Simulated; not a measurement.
```
CELL_PARAMETERS angstrom
      5.52086     0.00000     0.00000
      0.00000     5.52086     0.00000
      0.00000     0.00000     5.58711
ATOMIC_POSITIONS crystal
  Cs 0.00000 0.00000 0.00000
  Pb 0.50000 0.50000 0.50000
  Cl 0.50000 0.00000 0.50000
  Cl 0.00000 0.50000 0.50000
  Cl 0.50000 0.50000 0.00000
```

No spin polarisation.

Method: LDA (plane waves to 420 eV, PAW, no spin-orbit coupling). Settings: 6×6×6 k-points, 0.05 eV Fermi–Dirac smearing.

Q: Predict the band gap, hole mass and space group.

A: 
- Band gap = 1.52 eV
- Hole mass = 0.16 mₑ along z, 0.15 mₑ across (at A, the zone corner ½,½,½)
- Space group = P4/mmm (No. 123)

With Pb present, leaving out spin-orbit coupling can change the band edges. The cells carry an imposed strain or load. Masses are band curvatures over ±0.01 Å⁻¹ around the edge. Whether these cells are dynamically stable was not tested. The cell was made from CsPbCl3 in the cubic perovskite structure (space group Pm-3m, No. 221) by this change: uniaxial strain ε_zz = +1.20 %. Many cubic perovskites are stable only at high temperature; tilts and polar distortions were not tested. This is not the structure that CsPbCl3 has at room temperature and ambient pressure.

The program is an electronic-structure code.
